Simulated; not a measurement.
Data:

```yaml
crystal:
  lattice:
    - [3.78437, 0.00000, 0.00000]
    - [0.00000, 3.78437, 0.00000]
    - [0.00000, 0.00000, 3.78437]
  atoms:
    - { symbol: N, position: [0.00000, 0.00000, 0.00000] }
    - { symbol: Cu, position: [0.50000, 0.00000, 0.00000] }
    - { symbol: Cu, position: [0.00000, 0.00000, 0.50000] }
    - { symbol: Cu, position: [0.00000, 0.50000, 0.00000] }
```

No spin polarisation.

A single point on Cu3N with a change (pressure −2 GPa), its geometry relaxed with PBEsol.

Computed with r2SCAN, PAW, 500 eV (no SOC). k-mesh 12×12×12 (Γ-centred); smearing 0.05 eV (Fermi–Dirac).

Task: Predict the width of the top valence band.

Result: 1.93 eV.

Task: Estimate the band gap.

Result: 0.22 eV.

Task: What hole mass (degenerate bands, along [100]) does the calculation give?

Result: 0.13, 0.13, 2.0 mₑ (at R).

Task: What is the computed pressure?

Result: 3.1 kbar.

Single points use the geometry relaxed with PBEsol. Load acts through the strain it causes; cell and atoms are relaxed under it. Effective masses come from finite differences of ±0.01 Å⁻¹. Stability against distortions was not tested. All final runs are without spin polarisation. The cell was made from Cu3N (space group Pm-3m, No. 221) by this change: pressure −2 GPa. The zero or small gap of Cu3N can change with the level of theory.
